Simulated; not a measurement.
A set of cells, compared by their size of the site moment on Co.

Cell A: a sheet of composition Co3 laid out as a (0001) plane of Co (hcp, P6₃/mmc), 3 atoms, hexagonal cell of 2.49 Å (5.4 Å²), symmetry P-6m2, 4.0 Å thick under 16 Å of vacuum, in-plane vectors held at the crystal's; planes from bottom to top: Co × 3; all atoms within 0.5 Å of the crystal's sites, so no reconstruction; a model cell; spin state with PBE: parallel moments, net moment 5.1 μB a cell, k-point mesh 21×21×1.
```yaml
crystal:
  lattice:
    - [2.49334, 0.00000, 0.00000]
    - [-1.24667, 2.15929, 0.00000]
    - [0.00000, 0.00000, 20.02894]
  atoms:
    - { symbol: Co, position: [0.00000, 0.00000, 0.40107] }
    - { symbol: Co, position: [0.33333, 0.66667, 0.50000] }
    - { symbol: Co, position: [0.00000, 0.00000, 0.59893] }
```

Cell B: a sheet of composition Co3H laid out as a (0001) plane of Co (hcp, P6₃/mmc), 4 atoms, hexagonal cell of 2.49 Å (5.4 Å²), symmetry P3m1, 4.9 Å thick under 16 Å of vacuum, in-plane vectors held at the crystal's; planes from bottom to top: Co × 3 | H, its two faces unlike (dipole correction applied); added, foreign or displaced atoms, above the top plane: H bound to 3 Co at 1.70 Å; a model cell; spin state with PBE: parallel moments, net moment 4.6 μB a cell, k-point mesh 21×21×1.
```
Co3H
1.0
    2.49334     0.00000     0.00000
   -1.24667     2.15929     0.00000
    0.00000     0.00000    20.96935
Co H
3 1
Cartesian
  0.00000   0.00000   8.05070
  0.00000   1.43953  10.00790
  0.00000   0.00000  12.02857
  1.24667   0.71976  12.92559
```

Cell C: a slab of Co (hcp, P6₃/mmc) cut along (0001), 4 atoms, hexagonal cell of 2.49 Å (5.4 Å²), symmetry P3m1, 5.2 Å thick under 16 Å of vacuum, in-plane vectors held at the crystal's; planes from bottom to top: Co × 3 | O, its two faces unlike (dipole correction applied); added, foreign or displaced atoms, above the top plane: O bound to 3 Co at 1.78 Å; spin state with PBE: parallel moments, net moment 3.7 μB a cell, k-point mesh 21×21×1.
```
Co3O
1.0
    2.49334     0.00000     0.00000
   -1.24667     2.15929     0.00000
    0.00000     0.00000    21.13764
Co O
3 1
Direct
  0.00000   0.00000   0.37777
  0.33333   0.66667   0.47002
  0.00000   0.00000   0.57271
  0.66667   0.33333   0.62235
```

Computed with an electronic-structure code (plane waves, PAW), the program's default PAW set, cutoff 420 eV, 500 eV for r2SCAN. The structures are at rest with PBE, within the held lattices; other levels are single points on them. Neutral cells; Fermi-Dirac smearing of at most 0.10 eV in the solids, energies taken to zero width. The lattices are those relaxed with PBE or held as stated, so at other levels the solids can be strained, which adds to the spread. The d electrons get no Hubbard U. No search over spin orders was made beyond those shown. Values are for these cell sizes. A dispersion term ran beside these levels; it doesn't touch the electrons. Spin density integrated in a sphere around each atom; mean over the atoms, with the range where they differ.

Values (μB):

```tsv
system	PBE	r2SCAN
A	1.76 (1.74 to 1.78)	1.96 (1.92 to 1.99)
B	1.55 (1.17 to 1.75)	1.82 (1.53 to 1.99)
C	1.27 (0.23 to 1.79)	1.46 (0.39 to 2.03)
```

With PBE the value is lowest for C and highest for A. With r2SCAN the value is lowest for C and highest for A.

The program is a quantum-chemistry and plane-wave code.
